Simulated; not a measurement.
Starting geometry of a relaxation of a model of amorphous Mo16Te32, as a machine-learned potential (CHGNet) left it. It is a model cell: composition and starting density were chosen by hand, and all elements were melted together.

```xyz
48
Lattice="11.2258 0.0000 0.0000 0.0000 11.2258 0.0000 0.0000 0.0000 11.2258" Properties=species:S:1:pos:R:3 pbc="T T T"
Mo    11.2129     5.2784    10.9724
Mo     1.3665     7.5475    10.5477
Mo     5.5539    11.1092     3.7021
Mo     2.8375     3.8293     2.1852
Mo     6.8245     1.5912     5.1275
Mo     5.6196     2.4275     2.3960
Mo     3.7999     7.7158     9.2450
Mo     9.4596     1.6843     5.3570
Mo     9.5775     9.1743     2.4225
Mo     4.1349     2.6537     4.5329
Mo     8.1554     0.1648     2.8805
Mo     4.8680     0.1636     6.8706
Mo     3.2580     5.5992     0.2241
Mo     6.4190     9.5426     6.0324
Mo     8.8378    10.0795     5.1107
Mo     1.3841     2.4824     3.9990
Te     3.2001     0.9018     2.5644
Te     9.1146    10.9264     0.3452
Te     2.1590     5.2464     8.9968
Te     9.1621     6.6970     1.2193
Te     8.4505     7.7565     6.5751
Te     8.2345     2.8854     2.9777
Te     8.0488     3.9082     6.1915
Te     8.7292     4.0337    10.5042
Te     3.2796    10.6145     8.9757
Te    10.5882     8.0508     4.6382
Te    11.0543     2.9515     9.5197
Te     5.2133     2.8810     7.0372
Te     2.4128     1.4551     6.3378
Te     7.7889     0.5222     7.4509
Te     5.3636     7.1176     6.9432
Te     0.3650     2.9098     1.4068
Te     2.5986     4.8560     4.8787
Te     9.9728     7.3640     9.7491
Te    10.8979     3.9991     5.4317
Te     1.2749     6.2539     1.9473
Te     5.9526     9.4134     8.8366
Te     1.5504     8.4176     7.9717
Te     4.3705     3.1078     0.0315
Te    10.6241    11.0165     6.9605
Te     3.7943     9.5518     5.1126
Te    10.9825     0.2228     3.6294
Te     0.5010     9.6834     0.7493
Te     6.1803     0.1765     0.9762
Te     5.1299     5.0171     3.0699
Te     6.9418     8.7507     3.3205
Te     5.7188     6.2552    10.5618
Te     3.8737     8.2331     0.7062
```

Computed with PBE-D3(BJ), scalar-relativistic without spin-orbit coupling, PAW (unnamed code default set, large-core Te) (plane waves to 420 eV). Sampling: one k-point at (1/4, 1/4, 1/4); Fermi-Dirac width 0.05 eV; no spin polarisation. One k-point is coarse where levels lie close to the Fermi energy, as here: forces can move by some tenths of an eV/Å on a denser mesh. The cell may change its volume and shape.

Cut-offs for bonds: Mo-Mo 3.26 Å, Mo-Te 3.20 Å, Te-Te 3.31 Å.

Q: What does the relaxation do?

A: The energy falls by 115 meV/atom in 35 steps, and the largest force component goes from 1.20 to 0.016 eV/Å. The calculation finished and met its thresholds. The volume changes by -10.1 %, to 1272.4 Å³ (the energy change holds a step of up to some meV/atom where a fresh plane-wave basis is taken at the new cell). Stress components of up to 0.0 GPa stay. Mean coordination at one set of cut-offs (metal atoms count anions alone where O, N, F or Cl are present): Mo 9.12 to 9.25, Te 3.94 to 3.94.

Q: Which 12 atoms move most, and how (Å, apart from the cell's own change and a common shift)?

A: 
```json
[
 {"atom": "Te27", "dx": "1.59", "dy": "-0.75", "dz": "0.83"},
 {"atom": "Te24", "dx": "1.35", "dy": "-0.84", "dz": "-0.88"},
 {"atom": "Te37", "dx": "0.69", "dy": "-0.67", "dz": "0.75"},
 {"atom": "Te23", "dx": "-0.21", "dy": "-0.02", "dz": "0.93"},
 {"atom": "Te35", "dx": "-0.19", "dy": "-0.09", "dz": "0.78"},
 {"atom": "Te30", "dx": "-0.72", "dy": "-0.20", "dz": "-0.14"},
 {"atom": "Mo5", "dx": "-0.43", "dy": "0.60", "dz": "-0.02"},
 {"atom": "Mo12", "dx": "-0.35", "dy": "0.27", "dz": "-0.58"},
 {"atom": "Te31", "dx": "-0.31", "dy": "-0.32", "dz": "-0.55"},
 {"atom": "Mo1", "dx": "0.66", "dy": "-0.24", "dz": "0.06"},
 {"atom": "Te32", "dx": "-0.47", "dy": "0.32", "dz": "0.41"},
 {"atom": "Te47", "dx": "0.37", "dy": "-0.31", "dz": "-0.49"}
]
```
